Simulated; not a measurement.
**Response to strain in MgSe**

The reference is MgSe in the rock salt structure (space group Fm-3m, No. 225; a = 5.5080 Å). Axes: x, y, z lie along the cube axes.

Strains are applied to the cell and any free atomic positions relax; under biaxial strain the out-of-plane vector relaxes too.

Level of theory: PBE (PAW, no spin-orbit coupling).

```json
[
 {"biaxial strain, plane normal [111], relaxed out of plane (%)": "0", "out-of-plane strain (%)": "0.00"},
 {"biaxial strain, plane normal [111], relaxed out of plane (%)": "0.42", "out-of-plane strain (%)": "-0.23"},
 {"biaxial strain, plane normal [111], relaxed out of plane (%)": "0.83", "out-of-plane strain (%)": "-0.45"},
 {"biaxial strain, plane normal [111], relaxed out of plane (%)": "1.25", "out-of-plane strain (%)": "-0.68"},
 {"biaxial strain, plane normal [111], relaxed out of plane (%)": "1.67", "out-of-plane strain (%)": "?"},
 {"biaxial strain, plane normal [111], relaxed out of plane (%)": "2.08", "out-of-plane strain (%)": "-1.14"},
 {"biaxial strain, plane normal [111], relaxed out of plane (%)": "2.5", "out-of-plane strain (%)": "-1.37"}
]
```

Problem. Fit ε⊥ = −νε + γε² (strains in %) to the rows shown and predict the withheld row.

Solution. Least squares on the printed values gives ν = 0.54 (the biaxial Poisson response) and γ = -0.003 (largest residual 0.00 %); this predicts -0.91 %, and the run gives -0.91 %, in agreement.

Stability against distortions was not tested.
